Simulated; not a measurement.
```cif
data_Cu4I4
_chemical_formula_sum 'Cu4 I4'
_space_group_name_H-M_alt 'F-43m'
_space_group_IT_number 216
_space_group_name_Hall 'F -4 2 3'
_cell_length_a 5.93917
_cell_length_b 5.93917
_cell_length_c 5.93917
_cell_angle_alpha 90.000
_cell_angle_beta 90.000
_cell_angle_gamma 90.000
loop_
_atom_site_label
_atom_site_type_symbol
_atom_site_symmetry_multiplicity
_atom_site_Wyckoff_symbol
_atom_site_fract_x
_atom_site_fract_y
_atom_site_fract_z
_atom_site_occupancy
Cu1 Cu 4 d 0.75000 0.75000 0.75000 1
I1 I 4 a 0.00000 0.00000 0.00000 1
```
(The calculation used a cell of 2 atoms; values per cell refer to that cell.)

Levels: band masses from PBEsol with spin-orbit coupling, rigid bands run with an electronic-structure code; dielectric response from PBE.

### Question
Estimate the Fröhlich constants and the polar-limited mobilities at 300 K.

### Answer
electrons: mass 0.149 mₑ, α = 0.36, about 800 cm²/(V·s) by the iterated Boltzmann equation for weak coupling; holes: mass 0.67 mₑ, α = 0.76, about 85 cm²/(V·s) by the iterated Boltzmann equation for weak coupling (ε∞ 6.4, static ε 8.1, LO 17.1 meV).

Model: isotropic Fröhlich coupling of one parabolic band to one effective longitudinal optical (LO) phonon, from the dielectric constants and phonon modes at the zone centre, chosen so that α equals the sum over the polar modes. Acoustic, nonpolar, intervalley and impurity scattering are left out, and they lower the mobility further; with several valleys or bands the averaged mass is a rough stand-in. Semilocal functionals tend to overestimate ε∞, which makes α low and the mobility high.
